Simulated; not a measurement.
Consider GeO$_{2}$ in the rutile structure (space group P4_2/mnm, No. 136; a = 4.488 Å, c = 2.905 Å). Axes: x, y, z lie along a, b, c of the conventional cell.

Level of theory: PBE, no spin-orbit coupling, earlier PAW set.

For the base:

- Valence-band top at Γ: 0.00, -0.79, -0.79 eV
- Electron mass: 0.19 mₑ along c, 0.22 mₑ across (at Γ)
- Hole mass: 1.9 mₑ along c, 1.2 mₑ across (at Γ)

Perturbation: uniaxial strain ε_yy = −0.91 %, all other strain components held at zero; the atoms relax in the strained cell.

Q: What happens to the valence-band top at Γ, energy relative to the base, electron mass and hole mass?

A: The valence-band top at Γ (three highest levels, from the VBM) becomes 0.00, -0.77, -0.81 eV (base: 0.00, -0.79, -0.79 eV); the energy increases by 0.7 meV/atom; the electron mass goes from 0.19 mₑ along c, 0.22 mₑ across (at Γ) to 0.19 mₑ along z, 0.23 mₑ across (at Γ); the hole mass changes from 1.9 mₑ along c, 1.2 mₑ across (at Γ) to 1.0 mₑ along x, 1.3 mₑ along y, 1.9 mₑ along z (at Γ).

The levels and masses belong to the bands next to the band gap. Effective masses come from finite differences of ±0.01 Å⁻¹. Whether these cells are dynamically stable was not tested.
